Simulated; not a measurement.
A self-consistent single point of the (100) slab of MgSe (cut from a parent of space group no. 225; 8 atoms in the cell) with the unnamed code.

Method of the run: PBE, PAW files (plane waves; the unnamed code).

```yaml
crystal:
  lattice:
    - [3.88011, 0.00000, 0.00000]
    - [-3.88011, 3.88011, 0.00000]
    - [0.00000, 0.00000, 22.23090]
  atoms:
    - { symbol: Mg, position: [0.00000, 0.00000, 0.43829] }
    - { symbol: Mg, position: [0.00000, 0.50000, 0.31488] }
    - { symbol: Mg, position: [0.00000, 0.00000, 0.68512] }
    - { symbol: Mg, position: [0.00000, 0.50000, 0.56171] }
    - { symbol: Se, position: [0.00000, 0.00000, 0.31488] }
    - { symbol: Se, position: [0.00000, 0.50000, 0.43829] }
    - { symbol: Se, position: [0.00000, 0.00000, 0.56171] }
    - { symbol: Se, position: [0.00000, 0.50000, 0.68512] }
```

Reference input (self-consistent single point, DFT, PBE, plane waves, PAW files): basis.ecutwfc = 420 eV; kpoints.mp_grid.grid = 7 7 1; hamiltonian.xc = pbe; hamiltonian.pseudopotentials = {kind: paw} (the program's default PAW files); scf.occupations.method = fermi_dirac; scf.occupations.width = 0.02 eV. This run's input differs from it in these lines:

Unnamed-code input:
```diff
@@ -19,3 +19,3 @@
   mp_grid:
-    grid: [7, 7, 1]
+    grid: [14, 14, 1]
 hamiltonian:
```

The program printed (abridged):

```
SCF iter   1: F=—  HF=-29582.401057 eV  |F-HF|=—  |Δ(HF+E_count)|=         —  Δρ=2.57e-2  dr2=5.30e0  ethr=3.10e-3  ⟨swp⟩=9.8  Hψ=10066  notcnv=0  defer=3
all-band conjugate gradients solve this SCF's bands
preconditioner: auto → Resta (q_TF=auto, 2.245 Å⁻¹)
SCF iter   2: F=—  HF=-29580.900557 eV  |F-HF|=—  |Δ(HF+E_count)|=    1.50e0  Δρ=1.11e-2  dr2=7.26e-1  ethr=3.10e-3  ⟨swp⟩=2.8  Hψ=3446  notcnv=0  defer=198
   [... lines left out ...]
SCF iter   6: F=—  HF=-29580.756339 eV  |F-HF|=—  |Δ(HF+E_count)|=   3.82e-4  Δρ=1.09e-4  dr2=4.91e-5  ethr=2.36e-6  ⟨swp⟩=2.3  Hψ=4141  notcnv=0  defer=189
SCF iter   7: F=—  HF=-29580.756564 eV  |F-HF|=—  |Δ(HF+E_count)|=   2.25e-4  Δρ=2.64e-5  dr2=4.06e-6  ethr=4.72e-8  ⟨swp⟩=2.0  Hψ=2729  notcnv=0  defer=189
SCF iter   8: F=—  HF=-29580.756566 eV  |F-HF|=—  |Δ(HF+E_count)|=   2.24e-6  Δρ=5.72e-6  dr2=2.05e-7  ethr=3.91e-9  ⟨swp⟩=2.0  Hψ=3806  notcnv=0  defer=189
SCF iter   9: F=-29580.756566 eV  HF=-29580.756566 eV  |F-HF|=2.39e-8  |Δ(HF+E_count)|=   1.16e-7  Δρ=1.86e-6  dr2=2.59e-8  ethr=9.62e-11  ⟨swp⟩=15.2  Hψ=12706  notcnv=0
SCF 1 converged in 9 iterations: F = -29580.756566 eV  dr2 = 2.59e-8
Free energy (F): -29580.756566 eV
Internal energy: -29580.756566 eV  (E = F + TS)
E sigma→0 (E₀):  -29580.756566 eV
Fermi energy:    2.075882 eV
--- Forces (eV/Å), atoms counted from 1 ---
  atom   1  Mg     0.00000000    -0.00000000    -0.08121821
  atom   2  Mg     0.00000000     0.00000000     0.55947559
  atom   3  Mg     0.00000000     0.00000000    -0.55947559
  atom   4  Mg     0.00000000    -0.00000000     0.08121821
  atom   5  Se    -0.00000000     0.00000000    -0.52043272
  atom   6  Se     0.00000000     0.00000000    -0.04026846
  atom   7  Se    -0.00000000     0.00000000     0.04026846
  atom   8  Se     0.00000000     0.00000000     0.52043272
--- Stress (GPa, compression-positive) ---
       -0.842217       0.000000      -0.000000
        0.000000      -0.842217      -0.000000
       -0.000000      -0.000000       0.005998
  P = ⅓ Tr σ = -0.5595 GPa (-5.595 kbar)
  The stress holds the Pulay correction. Without it, at fixed plane waves, as pw.x and ABINIT print it: P = -0.5635 GPa
```

The run converged in 9 iterations. Against the reference run the free energy stays essentially unchanged (within 1 meV/atom), the largest force moves little (0.560 to 0.559 eV/Å) and the gap on the mesh goes from 1.995 to 1.839 eV.

The starting cell has typed, rounded lattice constants, without a prior relaxation at this level. The slab is cut from that crystal, and its faces are unrelaxed. Its lattice was rescaled by up to half a per cent. Spin polarisation is off, though cut faces can carry moments; a gap of a slab can lie between surface states.

Cost on one core of a shared machine: roughly 40 s.
